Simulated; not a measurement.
The parent structure is KMgF3 in the cubic perovskite structure (space group Pm-3m, No. 221; a = 3.991 Å). Axes: x, y, z lie along the cube axes.

Now apply this change: compressive biaxial strain of 0.95 % in the plane normal to [111], as in epitaxy on a mismatched substrate; the out-of-plane cell vector and the atoms relax.

Levels (PAW): PBEsol (420 eV, scalar-relativistic without spin-orbit coupling); r2SCAN (500 eV, no spin-orbit coupling); HSE06 (420 eV, no spin-orbit coupling).

At the geometry relaxed with PBEsol, these levels gave the following band gaps, in shuffled order: (a) 9.64 eV, (b) 8.33 eV, (c) 7.21 eV.

Match each gap to its level.

(a) HSE06; (b) r2SCAN; (c) PBEsol.

Single points use the geometry relaxed with PBEsol. HSE06 gaps are upper bounds (no full band path). Whether these cells are dynamically stable was not tested.
